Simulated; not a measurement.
A structure of (Ge)7/(MgS)7 zinc blende (110) superlattice on GaAs (MgS held in this type, which need not be the stable form) (the substrate's cell is 0.1 % off cubic on its mesh, so the two in-plane strains differ) off equilibrium:

```
CELL_PARAMETERS angstrom
      4.06417     0.00000     0.00000
      0.00000     5.74176     0.00000
      0.00000     0.00000    28.28096
ATOMIC_POSITIONS crystal
  Ge 0.00000 0.00000 0.00000
  Ge 0.50000 0.25000 0.00000
  Ge 0.50000 0.50000 0.07207
  Ge 0.00000 0.75000 0.07207
  Ge 0.00000 0.00000 0.14413
  Ge 0.50000 0.25000 0.14413
  Ge 0.50000 0.50000 0.21620
  Ge 0.00000 0.75000 0.21620
  Ge 0.00000 0.00000 0.28826
  Ge 0.50000 0.25000 0.28826
  Ge 0.50000 0.50000 0.36033
  Ge 0.00000 0.75000 0.36033
  Ge 0.00000 0.00000 0.43240
  Ge 0.50000 0.25000 0.43240
  Mg 0.50000 0.50000 0.50382
  S  0.00000 0.75000 0.50382
  Mg 0.00000 0.00000 0.57462
  S  0.50000 0.25000 0.57462
  Mg 0.50000 0.50000 0.64541
  S  0.00000 0.75000 0.64541
  Mg 0.00000 0.00000 0.71620
  S  0.50000 0.25000 0.71620
  Mg 0.50000 0.50000 0.78699
  S  0.00000 0.75000 0.78699
  Mg 0.00000 0.00000 0.85778
  S  0.50000 0.25000 0.85778
  Mg 0.50000 0.50000 0.92857
  S  0.00000 0.75000 0.92857
```

Level of theory: PBE (plane waves to 420 eV, PAW). No spin–orbit coupling. Its k-point mesh 8×6×1, Fermi–Dirac width 0.01 eV.

Q: What forces act on the atoms (eV/Å, in the order given), and what is the pressure?

A: 
| atom | Fx | Fy | Fz |
|---|---|---|---|
| Ge1 | 0.000 | -0.045 | 0.379 |
| Ge2 | 0.000 | -0.355 | 0.050 |
| Ge3 | 0.000 | -0.387 | 0.245 |
| Ge4 | 0.000 | -0.334 | -0.265 |
| Ge5 | 0.000 | 0.150 | 0.029 |
| Ge6 | 0.000 | 0.142 | -0.026 |
| Ge7 | 0.000 | -0.158 | 0.000 |
| Ge8 | 0.000 | -0.131 | 0.000 |
| Ge9 | 0.000 | 0.150 | -0.029 |
| Ge10 | 0.000 | 0.142 | 0.026 |
| Ge11 | 0.000 | -0.387 | -0.245 |
| Ge12 | 0.000 | -0.334 | 0.265 |
| Ge13 | 0.000 | -0.045 | -0.379 |
| Ge14 | 0.000 | -0.355 | -0.050 |
| Mg15 | 0.000 | 0.383 | 0.526 |
| S16 | 0.000 | 0.440 | -0.291 |
| Mg17 | 0.000 | 0.256 | 0.041 |
| S18 | 0.000 | -0.060 | 0.174 |
| Mg19 | 0.000 | 0.027 | -0.002 |
| S20 | 0.000 | -0.091 | -0.041 |
| Mg21 | 0.000 | 0.114 | 0.000 |
| S22 | 0.000 | -0.078 | 0.000 |
| Mg23 | 0.000 | 0.027 | 0.002 |
| S24 | 0.000 | -0.091 | 0.041 |
| Mg25 | 0.000 | 0.256 | -0.041 |
| S26 | 0.000 | -0.060 | -0.174 |
| Mg27 | 0.000 | 0.383 | -0.526 |
| S28 | 0.000 | 0.440 | 0.291 |

Pressure: 0.39 GPa.
